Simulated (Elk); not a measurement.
## Elk run on NaSe (Fm-3m, 2 atoms in the cell): self-consistent single point

Method of the run: PBEsol, all-electron FP-LAPW, Elk's shipped species files, default APW+lo basis (Elk).

This input was run:

```
tasks
  0

xctype
  22

rgkmax
  7.0

stype
  1

swidth
  0.00999582

avec
    0.0000000000    5.6564416198    5.6564416198
    5.6564416198    0.0000000000    5.6564416198
    5.6564416198    5.6564416198    0.0000000000

atoms
  2   : nspecies
  'Na.in'   : spfname
  1   : natoms; atposl, bfcmt below
  0.0000000000  0.0000000000  0.0000000000    0.0 0.0 0.0
  'Se.in'   : spfname
  1   : natoms; atposl, bfcmt below
  0.5000000000  0.5000000000  0.5000000000    0.0 0.0 0.0

ngridk
  9 9 9
```

The program printed (abridged):

```
│ Elk code version 10.2.4 │

All units are atomic (Hartree, Bohr, etc.)

│ Ground-state run starting from atomic densities │

Lattice vectors :
   0.000000000       5.656441620       5.656441620
   5.656441620       0.000000000       5.656441620
   5.656441620       5.656441620       0.000000000

Unit cell volume      :    361.9594528
Brillouin zone volume :   0.6852983435

Muffin-tin inner radius fraction :   0.1000000000E-01

Nuclei treated as point charges

Species :    1 (Na)
 parameters loaded from : Na.in
 name : sodium
 nuclear charge    :   -11.00000000
 electronic charge :    11.00000000
 atomic mass :    41907.78700
 muffin-tin radius :    2.200000000
 number of radial points in muffin-tin :    397
 atomic positions (lattice), magnetic fields (Cartesian) :
   1 :   0.00000000  0.00000000  0.00000000    0.00000000  0.00000000  0.00000000

Species :    2 (Se)
 parameters loaded from : Se.in
 name : selenium
 nuclear charge    :   -34.00000000
 electronic charge :    34.00000000
 atomic mass :    143935.2748
 muffin-tin radius :    2.400000000
 number of radial points in muffin-tin :    497
 atomic positions (lattice), magnetic fields (Cartesian) :
   1 :   0.50000000  0.50000000  0.50000000    0.00000000  0.00000000  0.00000000

Total number of atoms per unit cell :    2

Spin treatment :
 spin-unpolarised

Number of Bravais lattice symmetries :   48
Number of crystal symmetries         :   48
Crystal has inversion symmetry
Real symmetric eigensolver will be used

k-point grid :      9     9     9
k-point offset :    0.000000000       0.000000000       0.000000000
k-point set is reduced with full crystal symmetry group
Total number of k-points :       35

Muffin-tin radius times maximum |G+k| :    7.000000000
 using average radius
Maximum |G+k| for APW functions       :    3.043478261
Maximum (1/2)|G+k|²                   :    4.631379962
Maximum |G| for potential and density :    12.00000000
 potential will be trimmed for |G| > 2 gkmax
Constant for pseudocharge density :    7
Radial integration step length :    4

G-vector grid sizes :     32    32    32
Number of G-vectors :    10489

Maximum angular momentum used for
 APW functions                      :    8
 outer part of muffin-tin           :    6
 inner part of muffin-tin           :    1

Total nuclear charge    :   -45.00000000
Total core charge       :    20.00000000
Total valence charge    :    25.00000000
Total excess charge     :    0.000000000
Total electronic charge :    45.00000000

Effective Wigner radius, rₛ :    1.242947924

Number of empty states         :    8
Total number of valence states :   21
Total number of core states    :   20

Total number of local-orbitals :   23

Exchange-correlation functional :     22     0     0
 PBEsol, Phys. Rev. Lett. 100, 136406 (2008)
 gradient requirement :    1
 generalised gradient approximation (GGA)

Smearing type :    1
 Methfessel-Paxton order 1, Phys. Rev. B 40, 3616 (1989)
Smearing width :   0.9995820000E-02
Effective electronic temperature (K) :    3156.430308

Mixing type :    3
 Broyden mixing, J. Phys. A: Math. Gen. 17, L317 (1984)

Kohn-Sham potential initialised from atomic data

│ Self-consistent loop started │
│ Loop number : 1 │
 total energy                :     -2593.11911581
│ Loop number : 2 │
 total energy                :     -2593.10320563
RMS change in Kohn-Sham potential (target) :   0.7100449855     (  0.1000000000E-05)
Absolute change in total energy (target)   :   0.1591018271E-01 (  0.1000000000E-03)
│ Loop number : 3 │
 total energy                :     -2591.96493639
RMS change in Kohn-Sham potential (target) :   0.3622802890     (  0.1000000000E-05)
Absolute change in total energy (target)   :    1.142246787     (  0.1000000000E-03)
│ Loop number : 4 │
 total energy                :     -2591.15868517
RMS change in Kohn-Sham potential (target) :   0.1258942546     (  0.1000000000E-05)
Absolute change in total energy (target)   :    1.091812914     (  0.1000000000E-03)
│ Loop number : 5 │
 total energy                :     -2590.84193389
RMS change in Kohn-Sham potential (target) :   0.3381389788E-01 (  0.1000000000E-05)
Absolute change in total energy (target)   :   0.5897045082     (  0.1000000000E-03)
│ Loop number : 6 │
 total energy                :     -2590.74945833
RMS change in Kohn-Sham potential (target) :   0.7377389675E-02 (  0.1000000000E-05)
Absolute change in total energy (target)   :   0.2399016872     (  0.1000000000E-03)
│ Loop number : 7 │
 total energy                :     -2590.72326317
RMS change in Kohn-Sham potential (target) :   0.8517872683E-03 (  0.1000000000E-05)
Absolute change in total energy (target)   :   0.8617058294E-01 (  0.1000000000E-03)
│ Loop number : 8 │
 total energy                :     -2590.72188789
RMS change in Kohn-Sham potential (target) :   0.2869445257E-03 (  0.1000000000E-05)
Absolute change in total energy (target)   :   0.2291792803E-01 (  0.1000000000E-03)
│ Loop number : 9 │
 total energy                :     -2590.72103520
RMS change in Kohn-Sham potential (target) :   0.1329744399E-04 (  0.1000000000E-05)
Absolute change in total energy (target)   :   0.6582168277E-02 (  0.1000000000E-03)
│ Loop number : 10 │
 total energy                :     -2590.72089632
RMS change in Kohn-Sham potential (target) :   0.7505440102E-05 (  0.1000000000E-05)
Absolute change in total energy (target)   :   0.1784417816E-02 (  0.1000000000E-03)
│ Loop number : 11 │
 total energy                :     -2590.72072074
RMS change in Kohn-Sham potential (target) :   0.2883234102E-06 (  0.1000000000E-05)
Absolute change in total energy (target)   :   0.6216875036E-03 (  0.1000000000E-03)
│ Loop number : 12 │
 total energy                :     -2590.72072321
RMS change in Kohn-Sham potential (target) :   0.1126724753E-06 (  0.1000000000E-05)
Absolute change in total energy (target)   :   0.1529506512E-03 (  0.1000000000E-03)
│ Loop number : 13 │
 total energy                :     -2590.72072595
RMS change in Kohn-Sham potential (target) :   0.7431265048E-07 (  0.1000000000E-05)
Absolute change in total energy (target)   :   0.3550449992E-04 (  0.1000000000E-03)
Convergence targets achieved

│ Loop number : 14 │

Energies :
 Fermi                       :     0.146295963886E-01
 sum of eigenvalues          :     -1493.70562988
 electron kinetic            :      2648.21144851
 core electron kinetic       :      2390.33193917
 Coulomb                     :     -5138.58181866
 Coulomb potential           :     -4010.43399697
 nuclear-nuclear             :     -259.229980940
 electron-nuclear            :     -5748.26967846
 Hartree                     :      868.917840748
 Madelung                    :     -3133.36482017
 xc potential                :     -131.483081419
 exchange                    :     -98.0221986463
 correlation                 :     -2.32815844093
 total energy                :     -2590.72072724

Density of states at Fermi energy :    105.6376236
 (states/Hartree/unit cell)

Estimated indirect band gap :   0.4642409611E-03
 from k-point     18 to k-point      9
Estimated direct band gap   :   0.4476981945E-02
 at k-point      9

Charges :
 core                        :    20.00000000
 valence                     :    25.00000000
 interstitial                :    2.642301800
 muffin-tins (core leakage)
  species :    1 (Na)
   atom    1                 :    10.05089487     (   0.000000000    )
  species :    2 (Se)
   atom    1                 :    32.30680333     (  0.5791207084E-04)
 total in muffin-tins        :    42.35769820
 total calculated charge     :    44.98905432
 total charge                :    45.00000000
 error                       :   0.1094568445E-01

│ Self-consistent loop stopped │
```

The run converged in 14 iterations. The count includes the last loop, which Elk runs after its targets are met.

The starting cell comes from a database of computed structures (which also holds hypothetical and non-ambient phases and stackings), without a prior relaxation at this level. Rock-salt NaSe is a hypothetical phase: the known compound of this composition holds Se–Se pairs. The run is spin-unpolarised although the cell has an odd number of electrons (45). No magnetic state was tried, and one may lie lower in energy. Values depend on the basis (sphere radii, cutoffs, local orbitals), which need not be converged. The run gives no clean gap (levels at the Fermi energy touch, overlap or are partly filled at this smearing), which alone does not show that the compound is a metal. The log's line on a gap gives a spacing of levels on this mesh, which the program prints for metals too.
